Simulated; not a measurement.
# SnWO4 (P2₁3, No. 198, 24 atoms in the cell; start mp-17844; the cubic β phase): smallest direct gap on the k points sampled by level of theory

No measured value is used here.

```tsv
level (code)	value (eV)
LDA	3.65
PBEsol	3.66
PBEsol+SOC	3.46
r²SCAN	3.93
r²SCAN+SOC	3.75
```

Computed values are for a static lattice. Spin–orbit coupling is included only where a level's name says +SOC; with heavier elements it mostly lowers gaps and can invert bands.  Values are at the PBEsol cell. Cutoffs differ between the levels. The program's density-functional and Hartree–Fock values are scalar-relativistic unless marked +SOC, with PAW data made under PBE.

A start named mp-… is a Materials Project structure, which need not be a measured phase.

The program is a code for electronic structure.
